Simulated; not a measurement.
Worked calculations on one periodic cell of amorphous alumina (Al$_{72}$O$_{108}$): Al72O108, 180 atoms, volume 2112.7 Å³, made by a melt-quench on the CHGNet potential and relaxed with DFT. O atoms were pushed apart under 1.9 Å during the dynamics, to hinder bonds among them. It is a model cell: composition and starting density were chosen by hand, and all elements were melted together. Level of theory: PBE, scalar-relativistic without spin-orbit coupling (plane waves to 420 eV, PAW). Sampling: a 2×2×2 Γ-centred mesh; Fermi-Dirac width 0.02 eV; no spin polarisation. Its volume was held where the quench left it, its shape was free, and it stands at a mean pressure of 0.2 GPa with stress components up to 0.2 GPa; the relaxation ran on the zone centre alone. Its density went from a set 2.88 to 2.88 g/cm³. The cell is small and was quenched far faster than a real film, so it is one sample of the glass.

Total energies at the same level (extrapolated to zero smearing): the glass cell -100222.535 eV at 0.2 GPa; corundum, relaxed, -5569.6090 eV for 10 atoms.

How much energy would crystallisation to that phase release at 0 K?

Per atom: -100222.535/180 − (-5569.6090/10) = -556.7919 − (-556.9609) = +0.1690 eV. A formula unit has 5 atoms, so this is 5 × 0.1690 = 0.845 eV, or 82 kJ/mol (1 eV = 96.485 kJ/mol). Read it as an upper bound for a slowly cooled glass; no measured value is set beside it.

Count formal charges (Al +3, O -2). What does the count lead one to expect at the Fermi level, and what does the calculation give?

72 × (+3) + 108 × (-2) = 0. The charges balance, so the anion-derived valence states can be full and a gap can open. On this mesh the highest filled and lowest empty level lie 3.28 eV apart; localised defect or tail levels set that (at the zone centre the more localised edge state sits most on one O atom with neighbours Al 1.73 Å, Al 1.77 Å, Al 2.16 Å), and the nearest spread-out levels lie 4.0 eV apart.
